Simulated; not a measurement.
Start from an 18-atom supercell of TiSi₂ (space group Fddd, No. 70) at its relaxed geometry.

```
TiSi2
1.0
    0.00000     4.11477     4.26030
    7.16870     4.11477     0.00000
    0.00000     4.11477    -4.26030
Si Ti
12 6
Cartesian
  2.38957   9.56710   0.00000
  4.77914   5.45233   0.00000
  0.00000   5.45233   0.00000
  2.38957   6.89200   0.00000
  4.77914   2.77722   0.00000
  0.00000   2.77722   0.00000
  3.58435   4.83461  -2.13015
  5.97392   8.94938  -2.13015
  1.19478   4.83461   2.13015
  3.58435   7.50971  -2.13015
  5.97392   7.50971   2.13015
  1.19478   3.39494  -2.13015
  0.00000   0.00000   0.00000
  2.38957   4.11477   0.00000
  4.77914   8.22955   0.00000
  1.19478   6.17216  -2.13015
  3.58435   6.17216   2.13015
  5.97392   6.17216  -2.13015
```

The values are results of r2SCAN, PAW, 500 eV (spin-orbit coupling left out), not measurements.

Before the change:

| Quantity | Result |
|---|---|
| Pressure | 0.0 GPa |
| Mean distance from the defect site to its nearest host atoms | 2.55 Å |

It is then changed as follows: one Ti atom is replaced by Al, atoms relaxed at fixed cell, starting from a slightly rattled geometry.

Problem. What happens to the pressure?

Solution. The pressure goes from zero to 0.8 GPa.

Problem. What does the calculation give for the largest displacement of a host atom from its site in the perfect cell after the change?

Solution. The largest displacement of a host atom from its site in the perfect cell comes out as 0.09 Å.

Problem. Predict the new mean distance from the defect site to its nearest host atoms.

Solution. The mean distance from the defect site to its nearest host atoms increases by 0.03 Å, from 2.55 Å to 2.58 Å.

In so small a cell the defect repeats every few ångströms: this is an ordered compound, not a dilute defect. All final runs are without spin polarisation. The defect cell is not spin-polarised.
